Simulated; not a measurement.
Band offset of ZnSe/CdS (110) on CdS by the potential line-up, from a (110) superlattice of 7 layers of ZnSe and 7 of CdS (both in the zinc blende type), in-plane lattice that of CdS; the cell holds Zn7Se7Cd7S7 (CdS held in this type, which need not be the stable form). Offsets are the edge of CdS less that of ZnSe.

Levels used, each named beside its values: PBE (plane waves to 420 eV, PAW); HSE06 (plane waves to 420 eV, PAW). Geometries and values that name no level are of the first. No spin–orbit coupling; PBE gaps are too small against experiment. Its k-point mesh 6×4×1, Fermi–Dirac width 0.01 eV. HSE06 ran on meshes of its own (5×4×5); its edges and gaps are taken over the mesh and over extra points off it, mostly where PBE has its edges.

```
quantity (eV)                                         ZnSe    CdS
---------------------------------------------------  -----  -----
valence edge over the bulk's mean potential (HSE06)  0.575  0.264
conduction edge over the same (HSE06)                2.415  2.308
```

In the superlattice the mean electrostatic potential energy in CdS lies -0.210 eV against that in ZnSe (PBE).

Task: Work out the offsets and the type of alignment.

Result: Valence: 0.264 − (0.575) + (-0.210) = -0.52 eV. Conduction: 2.308 − (2.415) + (-0.210) = -0.32 eV. The junction is type II (staggered).
